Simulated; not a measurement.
wurtzite ZnO, (10-10) cell, strained to GaN +3.0% (held in plane at the lattice of GaN strained by +3 %): strain +1.07 and +2.03 % in plane, -1.56 % along the normal after relaxing.

```yaml
crystal:
  lattice:
    - [3.31467, 0.00000, 0.00000]
    - [0.00000, 5.40104, 0.00000]
    - [0.00000, 0.00000, 5.59187]
  atoms:
    - { symbol: Zn, position: [0.00000, 0.00098, 0.00134] }
    - { symbol: O, position: [0.00000, 0.37502, 0.00292] }
    - { symbol: Zn, position: [0.50000, 0.50098, 0.16532] }
    - { symbol: O, position: [0.50000, 0.87502, 0.16375] }
    - { symbol: Zn, position: [0.50000, 0.00098, 0.50134] }
    - { symbol: O, position: [0.50000, 0.37502, 0.50292] }
    - { symbol: Zn, position: [0.00000, 0.50098, 0.66532] }
    - { symbol: O, position: [0.00000, 0.87502, 0.66375] }
```

Methods: PBE (plane waves to 420 eV, PAW); PBE with spin-orbit coupling (plane waves to 420 eV, PAW); HSE06 (plane waves to 420 eV, PAW); HSE06 with spin-orbit coupling (plane waves to 420 eV, PAW). Geometries and values that name no level are of the first. Values not marked SOC have no spin–orbit coupling; PBE gaps are too small against experiment. Its k-point mesh 9×6×6, Fermi–Dirac width 0.01 eV. HSE06 ran on meshes of its own (6×4×4, 5×3×3); its edges and gaps are taken over the mesh and over extra points off it, mostly where PBE has its edges.

All levels ran on one geometry.

| level | mesh | gap (eV) | valence edge over the mean potential (eV) | conduction edge (eV) |
|---|---|---|---|---|
| PBE | 9×6×6 | 0.66 | 2.95 | 3.61 |
| HSE06 | 6×4×4 | 2.32 | 1.71 | 4.03 |
| PBE+SOC | 9×6×6 | 0.65 | 2.96 | 3.61 |
| HSE06+SOC | 5×3×3 | 2.32 | 1.71 | 4.03 |
